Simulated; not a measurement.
## SnSe under a change: biaxial strain +3.19 %, plane normal [001], relaxed out of plane

Base system: SnSe in the rock salt structure (space group Fm-3m, No. 225; a = 6.0604 Å). Axes: x, y, z lie along the cube axes.

Now apply this change: tensile biaxial strain of 3.19 % in the plane normal to [001], as in epitaxy on a mismatched substrate; the out-of-plane cell vector and the atoms relax.

Computed with PBE/PAW, no SOC, earlier PAW set. Γ-centred 9×9×9 mesh, Fermi–Dirac width 0.05 eV.

```json
[
 {"quantity": "space group", "base": "Fm-3m (No. 225)", "changed": "I4/mmm (No. 139)", "shift": "–"},
 {"quantity": "energy relative to the base (free energy F)", "base": "0 meV/atom", "changed": "+21 meV/atom", "shift": "+21 meV/atom"},
 {"quantity": "pressure (mean of the normal stresses, compression positive)", "base": "0.0 GPa", "changed": "-2.3 GPa", "shift": "-2.3 GPa"},
 {"quantity": "band gap (uncertain: the edges found look like a band crossing or inverted bands; the changed cell)", "base": "zero", "changed": "0.12 eV", "shift": "–"},
 {"quantity": "out-of-plane strain (rough)", "base": "–", "changed": "-0.59 %", "shift": "–"}
]
```

Without a gap, meshes like the base's 9×9×9 leave anisotropic stresses uncertain by several tenths of a GPa, and small strain energies with them. Whether these cells are dynamically stable was not tested. The final runs are not spin-polarised. Gaps under 0.05 eV, about the width of the smearing, are given as zero. A zero or small gap of SnSe can be the functional's error rather than a property of the material.
